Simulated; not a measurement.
Start from SnS in the GeS type structure (space group Pnma, No. 62).

```
CELL_PARAMETERS angstrom
     10.91250     0.00000     0.00000
      0.00000     3.95362     0.00000
      0.00000     0.00000     4.11052
ATOMIC_POSITIONS crystal
  Sn 0.61726 0.75000 0.59245
  Sn 0.88274 0.25000 0.09245
  Sn 0.38274 0.25000 0.40755
  Sn 0.11726 0.75000 0.90755
  S  0.35513 0.75000 0.97622
  S  0.14487 0.25000 0.47622
  S  0.64487 0.25000 0.02378
  S  0.85513 0.75000 0.52378
```

All numbers come from PBEsol-D3(BJ) (PAW; 420 eV plane waves; no spin-orbit coupling), earlier PAW set.

Base values:

Band gap: 0.30 eV
Smallest direct gap: 0.78 eV

One thing is altered: a free-standing slab of 1 layer (4 atoms, 4 a layer) is cut normal to the stacking axis, with 15 Å of vacuum and the in-plane cell relaxed.

Problem. What happens to the band gap, excess energy per area of both faces, smallest direct gap and gap character?

Solution. The band gap goes up by 0.93 eV, from 0.30 eV to 1.23 eV; the excess energy per area of both faces (slab less bulk energy over the cell's area: twice a surface energy) comes out as 0.94 J/m²; the smallest direct gap goes up by 0.54 eV (0.78 eV → 1.32 eV); the gap character amounts to indirect, k = (0, 3/8, 0) in the run's primitive reciprocal basis → Γ.

At this level the layer relaxes to a nearly square cell (4.01 Å × 4.01 Å) and loses most of the bulk layer's in-plane distortion, so the gaps reflect this change of shape as well as the missing neighbour layers. Slab and bulk share the same 8 × 8 in-plane k-mesh. No phonon test of stability was made. k-point labels follow each cell's own Brillouin zone.
